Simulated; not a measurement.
Surface: Si(100) 2x1 dimer surface, one row of 4 dimers, 5 layers, bottom layer H-capped and fixed, every top atom capped by H; cell 7.7 x 15.3 Å; two neighbouring H replaced by OH; about 7 Å thick over its heavy atoms, 24 atoms held; the lower dihydride is canted and the layers over it are shifted sideways by a few tenths of an Å, alike in all states. Calculation: PBE-D3(BJ) (plane waves to 420 eV, PAW). k mesh 2 x 1 x 1. The slab states were run without spin polarisation. Results hold for this slab, coverage and mesh. Energies are static: no zero-point or thermal part. Relaxed states are local minima reached from one prepared geometry each.

One AlCl3 a cell is brought to Si(100)-2x1:H with two OH. Relaxed result near the molecule:

```
atom    x (Å)   y (Å)   z (Å)
------  -----  ------  ------
H(30)   8.807   4.421   9.025
H(31)   4.591   4.418   9.027
H(60)   8.802  12.137   9.019
O(62)   4.208   8.351   9.202
H(63)   3.253   8.403   9.556
O(64)   9.329   8.383   9.217
H(65)   8.552   8.802   9.657
Al(a0)  5.603   8.150  10.379
Cl(a1)  6.790   9.936  10.089
Cl(a2)  4.698   7.982  12.271
Cl(a3)  6.680   6.468   9.628
```

Problem. What is the adsorption energy against the free AlCl3 and the slab before, and how much of it is dispersion?

Solution. -1.94 eV (negative: bound); the D3 term gives -0.63 eV of it. Bonds to the surface: O(62)-Al(a0) 1.84 Å.

Here AlCl3 is the monomer.
